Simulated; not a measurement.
A structure of Pt-slab on MoTe2 (a run towards one local minimum of the spacing) (MoTe2 trigonal-prismatic (1H); with Te of the lower layer towards Pt of the upper; layers strained to one cell) off equilibrium:

```xyz
40
Lattice="7.0072 0.0000 0.0000 -3.5036 6.0684 0.0000 0.0000 0.0000 31.3270" Properties=species:S:1:pos:R:3 pbc="T T T"
Te     1.7518     1.0114     9.0000
Te     0.0000     4.0456     9.0000
Te     5.2554     1.0114     9.0000
Te     3.5036     4.0456     9.0000
Mo     0.0000     2.0228    10.8100
Mo    -1.7518     5.0570    10.8100
Mo     3.5036     2.0228    10.8100
Mo     1.7518     5.0570    10.8100
Te     1.7518     1.0114    12.6200
Te     0.0000     4.0456    12.6200
Te     5.2554     1.0114    12.6200
Te     3.5036     4.0456    12.6200
Pt     1.5015     0.2890    15.5200
Pt     1.0010     2.8897    15.5200
Pt     0.5005     5.4905    15.5200
Pt     3.5036     2.0228    15.5200
Pt     3.0031     4.6236    15.5200
Pt     6.0062     1.1559    15.5200
Pt    -1.5016     3.7567    15.5200
Pt    -2.5026     4.9125    17.7890
Pt     0.5005     1.4449    17.7890
Pt     0.0000     4.0456    17.7890
Pt     3.0031     0.5779    17.7890
Pt     2.5026     3.1787    17.7890
Pt     2.0021     5.7795    17.7890
Pt     5.0052     2.3118    17.7890
Pt     0.0000     0.0000    20.0580
Pt    -0.5005     2.6008    20.0580
Pt    -1.0010     5.2015    20.0580
Pt     2.0021     1.7338    20.0580
Pt     1.5016     4.3346    20.0580
Pt     4.5046     0.8669    20.0580
Pt     4.0041     3.4677    20.0580
Pt     1.5015     0.2890    22.3270
Pt     1.0010     2.8897    22.3270
Pt     0.5005     5.4905    22.3270
Pt     3.5036     2.0228    22.3270
Pt     3.0031     4.6236    22.3270
Pt     6.0062     1.1559    22.3270
Pt    -1.5016     3.7567    22.3270
```

The numbers are results of PBE+D3(BJ) (plane waves to 420 eV, PAW), not measurements. No spin–orbit coupling; the runs are not spin-polarised. Its k-point mesh 6×6×1, Fermi–Dirac width 0.05 eV. A dipole correction is on.

Q: What forces act on the atoms (eV/Å, in the order given)?

A: 
```json
[
 {"atom": "Te1", "Fx": "0.002", "Fy": "-0.002", "Fz": "-0.067"},
 {"atom": "Te2", "Fx": "0.000", "Fy": "0.000", "Fz": "-0.074"},
 {"atom": "Te3", "Fx": "0.001", "Fy": "0.003", "Fz": "-0.067"},
 {"atom": "Te4", "Fx": "-0.003", "Fy": "0.000", "Fz": "-0.067"},
 {"atom": "Mo5", "Fx": "-0.021", "Fy": "-0.031", "Fz": "0.107"},
 {"atom": "Mo6", "Fx": "-0.017", "Fy": "0.033", "Fz": "0.107"},
 {"atom": "Mo7", "Fx": "0.000", "Fy": "0.000", "Fz": "0.151"},
 {"atom": "Mo8", "Fx": "0.037", "Fy": "-0.002", "Fz": "0.107"},
 {"atom": "Te9", "Fx": "-0.096", "Fy": "-0.154", "Fz": "0.410"},
 {"atom": "Te10", "Fx": "0.000", "Fy": "0.000", "Fz": "0.538"},
 {"atom": "Te11", "Fx": "0.181", "Fy": "-0.006", "Fz": "0.410"},
 {"atom": "Te12", "Fx": "-0.085", "Fy": "0.160", "Fz": "0.410"},
 {"atom": "Pt13", "Fx": "0.117", "Fy": "0.166", "Fz": "-1.627"},
 {"atom": "Pt14", "Fx": "0.026", "Fy": "0.100", "Fz": "-1.348"},
 {"atom": "Pt15", "Fx": "-0.100", "Fy": "-0.028", "Fz": "-1.348"},
 {"atom": "Pt16", "Fx": "0.000", "Fy": "0.000", "Fz": "-1.136"},
 {"atom": "Pt17", "Fx": "0.085", "Fy": "-0.184", "Fz": "-1.627"},
 {"atom": "Pt18", "Fx": "-0.202", "Fy": "0.019", "Fz": "-1.627"},
 {"atom": "Pt19", "Fx": "0.074", "Fy": "-0.073", "Fz": "-1.348"},
 {"atom": "Pt20", "Fx": "0.014", "Fy": "0.015", "Fz": "0.194"},
 {"atom": "Pt21", "Fx": "-0.020", "Fy": "0.004", "Fz": "0.194"},
 {"atom": "Pt22", "Fx": "0.000", "Fy": "0.000", "Fz": "0.331"},
 {"atom": "Pt23", "Fx": "0.006", "Fy": "-0.026", "Fz": "0.271"},
 {"atom": "Pt24", "Fx": "-0.026", "Fy": "0.008", "Fz": "0.271"},
 {"atom": "Pt25", "Fx": "0.006", "Fy": "-0.019", "Fz": "0.194"},
 {"atom": "Pt26", "Fx": "0.020", "Fy": "0.018", "Fz": "0.271"},
 {"atom": "Pt27", "Fx": "0.000", "Fy": "0.000", "Fz": "-0.201"},
 {"atom": "Pt28", "Fx": "-0.027", "Fy": "0.032", "Fz": "-0.201"},
 {"atom": "Pt29", "Fx": "0.041", "Fy": "0.008", "Fz": "-0.201"},
 {"atom": "Pt30", "Fx": "-0.046", "Fy": "-0.041", "Fz": "-0.257"},
 {"atom": "Pt31", "Fx": "-0.014", "Fy": "-0.040", "Fz": "-0.201"},
 {"atom": "Pt32", "Fx": "0.059", "Fy": "-0.019", "Fz": "-0.257"},
 {"atom": "Pt33", "Fx": "-0.013", "Fy": "0.060", "Fz": "-0.257"},
 {"atom": "Pt34", "Fx": "0.003", "Fy": "0.002", "Fz": "1.127"},
 {"atom": "Pt35", "Fx": "0.003", "Fy": "0.006", "Fz": "1.142"},
 {"atom": "Pt36", "Fx": "-0.007", "Fy": "-0.001", "Fz": "1.142"},
 {"atom": "Pt37", "Fx": "0.000", "Fy": "0.000", "Fz": "1.138"},
 {"atom": "Pt38", "Fx": "0.000", "Fy": "-0.004", "Fz": "1.127"},
 {"atom": "Pt39", "Fx": "-0.004", "Fy": "0.002", "Fz": "1.127"},
 {"atom": "Pt40", "Fx": "0.004", "Fy": "-0.005", "Fz": "1.142"}
]
```
